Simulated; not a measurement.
This concerns the energy of the reaction as written. Reaction: 4 Ga (Cmce) + 2 N2 (gas) → cell A. Negative: the products are lower in energy.

Cell A: a sheet of composition Ga4N4 laid out as a (1 0 -1 0) plane of GaN (wurtzite, P6₃mc), 8 atoms, rectangular cell of 3.22 × 5.24 Å (16.9 Å²), symmetry Pmc2₁, 3.7 Å thick under 16 Å of vacuum, in-plane vectors held at the crystal's; planes from bottom to top: Ga2N2 × 2; all atoms within 0.5 Å of the crystal's sites, so no reconstruction; a model cell; spin state with PBE: run without spin, k-point mesh 9×6×1.
```yaml
crystal:
  lattice:
    - [3.21837, 0.00000, 0.00000]
    - [0.00000, 5.24315, 0.00000]
    - [0.00000, 0.00000, 19.71773]
  atoms:
    - { symbol: Ga, position: [0.00000, 0.52276, 0.42254] }
    - { symbol: N, position: [0.00000, 0.86760, 0.40655] }
    - { symbol: Ga, position: [0.50000, 0.99786, 0.44175] }
    - { symbol: N, position: [0.50000, 0.36577, 0.45078] }
    - { symbol: Ga, position: [0.50000, 0.49786, 0.55825] }
    - { symbol: N, position: [0.50000, 0.86577, 0.54922] }
    - { symbol: Ga, position: [0.00000, 0.02276, 0.57746] }
    - { symbol: N, position: [0.00000, 0.36760, 0.59345] }
```

Reference: Ga (Cmce), 4 atoms in the cell, k-point mesh 16×16×14 on the run's own vectors. Conventional cell: a = 4.591 Å, b = 7.735 Å, c = 4.577 Å, α = 90.00°, β = 90.00°, γ = 90.00°.

Reference: an isolated N2 molecule (singlet) in a box of 11 × 11 × 13 Å.

Computed with an electronic-structure code (plane waves, PAW), the program's default PAW set, cutoff 420 eV, 500 eV for r2SCAN. The structures are at rest with PBE, within the held lattices; other levels are single points on them. HSE06 runs on coarser k-point meshes, mended by the PBE difference between the two meshes. Some cells are metallic or hold partly filled levels, where a hybrid on a coarse mesh is less sure. Neutral cells; Fermi-Dirac smearing of at most 0.10 eV in the solids, energies taken to zero width. The lattices are those relaxed with PBE or held as stated, so at other levels the solids can be strained, which adds to the spread. A dispersion term (D3(BJ), or D4 for r2SCAN) was computed beside these levels and is taken off wherever the name lacks it. No zero-point or thermal terms. No structure search was made; lower ones may exist. Cell A has symmetry Pmc2₁ and got no random move, so less symmetric positions, which may lie lower, weren't tried.

Give the value at the level PBE.

-0.59 eV, for 4 Ga (Cmce) + 2 N2 (gas) → cell A.

List the value at the remaining levels and say how far they part.


| Level | value (eV) | less PBE |
|---|---|---|
| r2SCAN | -1.82 | -1.23 |
| HSE06 | -1.21 | -0.62 |

The levels span 1.23 eV, from r2SCAN (-1.82) to PBE (-0.59).

The program is a first-principles code.
